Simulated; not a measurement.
# (CdSe)3/(MgTe)1 wurtzite (10-10) superlattice on MgTe (MgTe held in this type, which need not be the stable form)

A (10-10) superlattice of 3 layers of CdSe and 1 of MgTe (both in the wurtzite type), in-plane lattice that of MgTe; the cell holds Cd6Se6Mg2Te2 (MgTe held in this type, which need not be the stable form).

All values below come from PBE (plane waves to 420 eV, PAW). No spin–orbit coupling; with elements this heavy it can move edges by tenths of an eV. Its k-point mesh 5×3×2, Fermi–Dirac width 0.01 eV.

* **period**: 14.77 Å
* **in-plane lattice vector**: 4.609 Å
* **strain of bulk CdSe held on this lattice, in plane and along the normal**: +5.14 and +4.82 %, then -4.85 %
* **PBE gap of the superlattice over the mesh and listed points off it**: 0.61 eV

```yaml
crystal:
  lattice:
    - [4.60869, 0.00000, 0.00000]
    - [0.00000, 7.49961, 0.00000]
    - [0.00000, 0.00000, 14.76872]
  atoms:
    - { symbol: Cd, position: [0.00000, 0.00974, 0.00024] }
    - { symbol: Se, position: [0.00000, 0.37582, 0.00564] }
    - { symbol: Cd, position: [0.50000, 0.50977, 0.08115] }
    - { symbol: Se, position: [0.50000, 0.87756, 0.07571] }
    - { symbol: Cd, position: [0.50000, 0.00989, 0.24522] }
    - { symbol: Se, position: [0.50000, 0.37837, 0.25070] }
    - { symbol: Cd, position: [0.00000, 0.50989, 0.32582] }
    - { symbol: Se, position: [0.00000, 0.87837, 0.32034] }
    - { symbol: Cd, position: [0.00000, 0.00977, 0.48989] }
    - { symbol: Se, position: [0.00000, 0.37756, 0.49532] }
    - { symbol: Cd, position: [0.50000, 0.50974, 0.57080] }
    - { symbol: Se, position: [0.50000, 0.87582, 0.56540] }
    - { symbol: Mg, position: [0.50000, 0.98289, 0.73240] }
    - { symbol: Te, position: [0.50000, 0.35995, 0.74875] }
    - { symbol: Mg, position: [0.00000, 0.48289, 0.83864] }
    - { symbol: Te, position: [0.00000, 0.85995, 0.82229] }
```
